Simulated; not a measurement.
Phonon-limited resistivity of MgRh (Pm-3m) against temperature in μΩ·cm, PBEsol, DFPT electron-phonon coupling, linearised Boltzmann equation, harmonic crystal at a fixed cell.

```csv
T,ρ
50 K,0.32
77 K,(withheld)
100 K,1.26
150 K,2.2
200 K,3.2
250 K,(withheld)
273 K,(withheld)
300 K,5.1
350 K,6.0
400 K,7.0
500 K,8.8
600 K,10.7
```

### Question
Fill in the missing entries.

### Answer

- 77 K, ρ: 0.82
- 250 K, ρ: 4.1
- 273 K, ρ: 4.6

A metal at this level (no band gap). Only scattering by harmonic phonons is included (no impurities, grain boundaries, electron-electron scattering or thermal expansion). Spin-orbit coupling is left out. The run warned that the eigensolver left some states short of its tolerance. Halving the electron mesh (28x28x28) moves the resistivity by up to 11 %. Smearing 0.20 eV; phonons on a 5x5x5 q mesh, which this run doesn't test and which matters most at low temperature.

Formula and space group known from diffraction (Crystallography Open Database), not checked to be the room-temperature form: MgRh (Pm-3m).
